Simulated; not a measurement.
A structure of (Ga,Al)2O3 alloy cell Al3Ga5O12 (bixbyite start) off equilibrium:

```yaml
crystal:
  lattice:
    - [-4.62148, 4.62192, 4.62071]
    - [4.62066, -4.62035, 4.61832]
    - [4.61853, 4.61740, -4.61914]
  atoms:
    - { symbol: Ga, position: [0.49626, 0.99897, 0.00262] }
    - { symbol: Ga, position: [0.50223, 0.49705, 0.50044] }
    - { symbol: Al, position: [0.99950, 0.50203, 0.99722] }
    - { symbol: Ga, position: [0.00141, 0.00034, 0.50014] }
    - { symbol: Ga, position: [0.71681, 0.46674, 0.25130] }
    - { symbol: Al, position: [0.74862, 0.28859, 0.53986] }
    - { symbol: Ga, position: [0.24904, 0.21328, 0.96404] }
    - { symbol: Al, position: [0.53314, 0.75273, 0.28637] }
    - { symbol: Ga, position: [0.96554, 0.24933, 0.21375] }
    - { symbol: Ga, position: [0.78315, 0.03975, 0.74723] }
    - { symbol: Ga, position: [0.75316, 0.78018, 0.03339] }
    - { symbol: Al, position: [0.46682, 0.24834, 0.71276] }
    - { symbol: Ga, position: [0.24987, 0.71686, 0.46433] }
    - { symbol: Al, position: [0.03378, 0.74897, 0.78976] }
    - { symbol: Ga, position: [0.27916, 0.53239, 0.75245] }
    - { symbol: Al, position: [0.22013, 0.96246, 0.25141] }
    - { symbol: O, position: [0.50476, 0.22996, 0.95227] }
    - { symbol: O, position: [0.46188, 0.21820, 0.44992] }
    - { symbol: O, position: [0.26755, 0.00025, 0.04961] }
    - { symbol: O, position: [0.03471, 0.48972, 0.76918] }
    - { symbol: O, position: [0.22879, 0.26977, 0.72822] }
    - { symbol: O, position: [0.45268, 0.46558, 0.22528] }
    - { symbol: O, position: [0.73556, 0.23179, 0.28264] }
    - { symbol: O, position: [0.99223, 0.94647, 0.72834] }
    - { symbol: O, position: [0.77119, 0.73116, 0.27373] }
    - { symbol: O, position: [0.54806, 0.52987, 0.77449] }
    - { symbol: O, position: [0.72522, 0.99202, 0.95214] }
    - { symbol: O, position: [0.95786, 0.50896, 0.22291] }
    - { symbol: O, position: [0.54093, 0.77406, 0.54140] }
    - { symbol: O, position: [0.25204, 0.77152, 0.72536] }
    - { symbol: O, position: [0.95883, 0.72352, 0.99445] }
    - { symbol: O, position: [0.24464, 0.96606, 0.50850] }
    - { symbol: O, position: [0.77975, 0.54779, 0.55285] }
    - { symbol: O, position: [0.49294, 0.76376, 0.04431] }
    - { symbol: O, position: [0.04736, 0.28278, 0.00182] }
    - { symbol: O, position: [0.75740, 0.04326, 0.48777] }
    - { symbol: O, position: [0.22577, 0.45403, 0.46112] }
    - { symbol: O, position: [0.27506, 0.73459, 0.21987] }
    - { symbol: O, position: [0.01972, 0.04675, 0.27114] }
    - { symbol: O, position: [0.72644, 0.28009, 0.77563] }
```

These are PBE (plane waves to 420 eV, PAW) values and carry that method's errors. Scalar-relativistic, without spin–orbit coupling. Its k-point mesh 3×3×3, Fermi–Dirac width 0.01 eV.

Problem. What forces act on the atoms (eV/Å, in the order given), and what is the pressure?

Solution. 
```csv
atom,Fx,Fy,Fz
Ga1,-0.059,0.095,0.089
Ga2,0.123,-0.092,-0.032
Al3,0.022,0.092,-0.034
Ga4,0.084,-0.020,-0.060
Ga5,-0.089,0.017,-0.070
Al6,-0.056,-0.013,0.011
Ga7,-0.004,-0.028,0.000
Al8,-0.030,-0.012,0.031
Ga9,-0.010,-0.094,-0.028
Ga10,0.016,0.173,-0.020
Ga11,0.147,-0.117,-0.034
Al12,0.078,-0.052,-0.002
Ga13,-0.027,0.119,-0.156
Al14,-0.035,-0.003,0.061
Ga15,-0.046,0.030,0.183
Al16,0.049,-0.021,0.051
O17,0.029,-0.070,0.000
O18,0.003,-0.062,-0.073
O19,0.032,-0.009,-0.032
O20,-0.044,0.002,0.102
O21,-0.052,-0.003,0.029
O22,-0.114,0.077,0.013
O23,0.055,-0.001,0.033
O24,0.041,0.003,0.028
O25,0.036,-0.016,-0.038
O26,0.149,-0.120,-0.017
O27,0.016,-0.016,0.059
O28,0.031,0.032,-0.092
O29,-0.029,-0.005,-0.010
O30,-0.188,0.087,0.012
O31,0.108,-0.027,0.001
O32,-0.101,-0.062,-0.005
O33,-0.024,-0.007,0.008
O34,-0.027,0.091,0.051
O35,-0.073,0.014,-0.076
O36,0.071,0.020,0.057
O37,0.007,-0.019,0.104
O38,-0.037,0.107,0.027
O39,-0.006,-0.100,-0.091
O40,-0.046,0.010,-0.081
```

Pressure: 0.14 GPa.
